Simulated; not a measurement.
The parent structure is PtS2 in the CdI2 type structure (space group P-3m1, No. 164; a = 3.584 Å, c = 4.656 Å).

It is then changed as follows: hydrostatic tension (P = −2 GPa).

Levels (PAW): PBE-D3(BJ) (420 eV, scalar-relativistic without spin-orbit coupling); r2SCAN (500 eV, without spin-orbit coupling); HSE06 (420 eV, without spin-orbit coupling); PBE+SOC (420 eV, with spin-orbit coupling); HSE06+SOC (420 eV, noncollinear with spin-orbit coupling).

At the geometry relaxed with PBE-D3(BJ), these levels gave the following band gaps, in shuffled order: (a) 1.19 eV, (b) 1.27 eV, (c) 0.79 eV, (d) 0.63 eV, (e) 0.69 eV.

Question: Match each gap to its level.

Answer: (a) HSE06; (b) HSE06+SOC; (c) r2SCAN; (d) PBE-D3(BJ); (e) PBE+SOC.

The other levels were not relaxed again; they use the same geometry. The hybrid gap comes from the SCF mesh plus the semilocal run's edge points and a few special points and is an upper bound. The spin-orbit shifts are approximate. With Pt present, leaving out spin-orbit coupling can shift gaps and masses markedly. No symmetry-breaking start was tried, so stability is untested.
